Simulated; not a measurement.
N interstitial in metastable zinc-blende AlN: one set of geometries, relaxed with PBE, evaluated (PAW, plane waves to 420 eV, 500 eV under r2SCAN) with PBE, r2SCAN.

Cell and caveats: 64-site cell; 2×2×2 shifted k-points; start: void with 4N nearest; charged states image-corrected; corrections pass 1 eV, so highly charged states may be off by several tenths; flagged in the runs: a doubtful potential alignment, a strain field that reaches the edge of the cell.

| quantity | PBE | r2SCAN |
|---|---|---|
| host gap (eV) | 3.31 | 3.92 |
| ε(+2/+1) above the VBM (eV) | 0.18 | not settled |
| ε(+1/0) above the VBM (eV) | 1.56 | 1.87 |
| ε(0/−1) above the VBM (eV) | 2.17 | 2.51 |
| largest moment on one atom at charge +2 (μB) | 0.17 | 0.19 |
| largest moment on one atom at charge +1 (μB) | 0.37 | 0.40 |
| neutral formation energy against N2 molecule in a box (eV) | 4.90 | 4.70 |
| largest moment on one atom at charge 0 (μB) | 0.31 | 0.34 |

PBE narrows the gap by 0.61 eV against r2SCAN, the highest level run, and puts the two levels settled in both about 0.3 eV closer to the valence-band maximum.

The program is a quantum-chemistry and plane-wave code.
